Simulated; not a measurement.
The parent structure is Ge in the diamond structure (space group Fd-3m, No. 227; a = 5.676 Å). Axes: x, y, z lie along the cube axes.

All numbers come from PBEsol (PAW, no spin-orbit coupling).

Free-standing slabs (2 atom(s) a layer) normal to [110] with 15 Å of vacuum; in-plane cell held at bulk. The atoms were relaxed without reconstruction, and symmetry kept the two atoms of each surface layer at equal height; buckling, which could lower the energy, was not tried.

One change was made to it. Results:

The excess energy per area of both faces (slab less bulk energy over the cell's area: twice a surface energy) is 2.7 J/m² (uncertain by up to 0.07 J/m²); the shortest interatomic distance falls by 0.029 Å to 2.429 Å.

Which of these changes matches the shifts?
A) 6 layers
B) 3 layers
C) 5 layers
D) 4 layers
E) 2 layers

C, 5 layers. For comparison, the shortest interatomic distance in the other runs: 2 layers gives 2.393 Å; 4 layers gives 2.441 Å; 6 layers gives 2.439 Å; 3 layers gives 2.419 Å.

Slab and bulk use different k-meshes, which limits the precision of the excess energy. No phonon test of stability was made.
